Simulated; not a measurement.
The parent structure is PbSe in the rock salt structure (space group Fm-3m, No. 225; a = 6.218 Å). Axes: x, y, z lie along the cube axes.

Level of theory: DFT with PBE, PAW potentials and a 420 eV plane-wave cutoff, without spin-orbit coupling.

The change: a pure shear with ε_xy = ε_yx = 0.0171, atoms relaxed at fixed cell.

Task: Predict the stress tensor and what it implies for the stiffness.

Result: Stress of the strained cell less that of the base (GPa, compression positive):
```
   0.01   -0.59    0.00
  -0.59    0.01    0.00
   0.00    0.00   -0.02
```

Then −Δσ/γ with γ = 2ε = 0.0342 gives secant stiffness values (nonlinear terms included at this strain): C66 ≈ 17 GPa.

Whether these cells are dynamically stable was not tested.
